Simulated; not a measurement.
The reference is Al2CdS4 (space group I-4, No. 82).

```xyz
7
Lattice="-2.7606 2.7606 5.0769 2.7606 -2.7606 5.0769 2.7606 2.7606 -5.0769" Properties=species:S:1:pos:R:3 pbc="T T T"
Al     0.0000     0.0000     5.0769
Al     2.7606     0.0000     2.5384
Cd     0.0000     0.0000     0.0000
S      4.0189     1.4804     1.3813
S     -1.2583     1.2802     6.4582
S      1.4804     1.5024    -1.3813
S      1.2802     1.2583     3.6956
```

Cartesian axes are those of the cell as printed.

Method: PBEsol (PAW; 420 eV plane waves; scalar-relativistic without spin-orbit coupling).

Strains are applied to the cell and any free atomic positions relax; under biaxial strain the out-of-plane vector relaxes too.

One change was made to it. Results:

| quantity | base | after |
|---|---|---|
| volume per atom | 22.11 Å³ | 22.35 Å³ |
| band gap | 2.82 eV | 2.71 eV |
| energy relative to the base (free energy F) | 0 meV/atom | +1.3 meV/atom |
| smallest direct gap | 2.87 eV | 2.76 eV |
| pressure (mean of the normal stresses, compression positive) | 0.00 GPa | -0.43 GPa |

### Question
Name the change that was made.
(A) biaxial strain +1.50 %, plane normal [001], relaxed out of plane
(B) biaxial strain +0.75 %, plane normal [001], relaxed out of plane
(C) biaxial strain +3.00 %, plane normal [001], relaxed out of plane

### Answer
A, biaxial strain +1.50 %, plane normal [001], relaxed out of plane. For comparison, the band gap in the other runs: biaxial strain +3.00 %, plane normal [001], relaxed out of plane gives 2.58 eV; biaxial strain +0.75 %, plane normal [001], relaxed out of plane gives 2.76 eV.

No phonon test of stability was made.
